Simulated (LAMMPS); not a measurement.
SiC at 2030 K and zero pressure, started from the melt (a melted zinc-blende cell), with several potentials, in cells of their own sizes.

Models:
- MEAM SiC.meam: classical MD, pair style meam, file SiC.meam (LAMMPS)
- SiC.edip: classical MD, pair style edip/multi, file SiC.edip (LAMMPS)
- SiC.gw: classical MD, pair style gw, file SiC.gw (LAMMPS)
- SiC.vashishta: classical MD, pair style vashishta, file SiC.vashishta (LAMMPS); P. Vashishta, R. K. Kalia, A. Nakano, and J. P. Rino. J. Appl. Phys. 101, 103515 (2007).
- SiCGe.tersoff-Si(D)-C: classical MD, pair style tersoff, file SiCGe.tersoff (SiCGe.tersoff-Si(D)-C) (LAMMPS); Tersoff, Phys Rev B, 39, 5566 (1989)
- SiC_Erhart-Albe.tersoff: classical MD, pair style tersoff, file SiC_Erhart-Albe.tersoff (LAMMPS); Erhart and Albe, Phys Rev B, 71, 035211 (2005)

```json
[
 {"potential": "SiC.edip", "state": "liquid", "volume": "13.52 ± 0.02 Å³/atom", "first peak of g(r), C-Si": "1.94 Å, height 4.1", "coordination number of C by Si": "2.41 (counted to 2.42 Å)", "self-diffusion coefficient of C (not corrected for cell size)": "(1.34 ± 0.09) × 10^-5 cm²/s", "mean phonon frequency": "16.3 THz", "rough cost (ms per atom and simulated ps)": "3 to 10"},
 {"potential": "MEAM SiC.meam", "state": "slow or partial motion within 42 ps, no clear phase", "volume": "11.88 ± 0.04 Å³/atom", "first peak of g(r), C-Si": "2.03 Å, height 5.5", "coordination number of C by Si": "3.71 (counted to 2.58 Å)", "self-diffusion coefficient of C (not corrected for cell size)": "-", "mean phonon frequency": "22.6 THz", "rough cost (ms per atom and simulated ps)": "3 to 10"},
 {"potential": "SiC.gw", "state": "slow or partial motion within 60 ps, no clear phase", "volume": "11.16 ± 0.03 Å³/atom", "first peak of g(r), C-Si": "1.91 Å, height 6.5", "coordination number of C by Si": "3.81 (counted to 2.38 Å)", "self-diffusion coefficient of C (not corrected for cell size)": "-", "mean phonon frequency": "17.2 THz", "rough cost (ms per atom and simulated ps)": "3 to 10"},
 {"potential": "SiCGe.tersoff-Si(D)-C", "state": "viscous melt or glass; no diffusion seen in 60 ps", "volume": "13.96 ± 0.02 Å³/atom", "first peak of g(r), C-Si": "1.85 Å, height 4.3", "coordination number of C by Si": "1.83 (counted to 2.38 Å)", "self-diffusion coefficient of C (not corrected for cell size)": "-", "mean phonon frequency": "20.2 THz", "rough cost (ms per atom and simulated ps)": "10 to 30"},
 {"potential": "SiC_Erhart-Albe.tersoff", "state": "viscous melt or glass; no diffusion seen in 60 ps", "volume": "15.48 ± 0.02 Å³/atom", "first peak of g(r), C-Si": "1.88 Å, height 5.4", "coordination number of C by Si": "2.19 (counted to 2.42 Å)", "self-diffusion coefficient of C (not corrected for cell size)": "-", "mean phonon frequency": "19.1 THz", "rough cost (ms per atom and simulated ps)": "3 to 10"},
 {"potential": "SiC.vashishta", "state": "liquid", "volume": "13.09 ± 0.02 Å³/atom", "first peak of g(r), C-Si": "1.88 Å, height 6.1", "coordination number of C by Si": "3.62 (counted to 2.54 Å)", "self-diffusion coefficient of C (not corrected for cell size)": "(2.06 ± 0.08) × 10^-5 cm²/s", "mean phonon frequency": "13.4 THz", "rough cost (ms per atom and simulated ps)": "10 to 30"}
]
```

Costs are rough: whole-run CPU time with set-up and analysis, from shared machines, in bands a factor of about three wide.

Caution: real SiC is still a crystal at 2030 K, and at ambient pressure it sublimes or decomposes before or as it melts, so these liquids and disordered states come from the models and the molten start.

Caution (rows SiC.edip; SiC.vashishta): a run this short can hold a crystal over, or a liquid under, the potential's own melting point, which these runs don't give.

Caution (rows MEAM SiC.meam; SiC.gw; SiCGe.tersoff-Si(D)-C; SiC_Erhart-Albe.tersoff): enthalpy drifts during the constant-pressure average: a transition or slow ageing; fluctuation values are void.

States go by the mean squared displacement: a species diffuses where it passes 1.5 Å², still rises and gives D over 1e-6 cm²/s; a crystal has left its structure where atoms lie 0.35 Å off their sites on average or a cubic box changes its shape by 3 %, or the axial ratios of another lie 8 % off the starting cell's, which the potential's own relaxation can also do.

Errors of D are the spread over four groups of atoms in one short run; a floor of about 5 %, a picked value, is safer.

Errors shown are sampling errors alone.
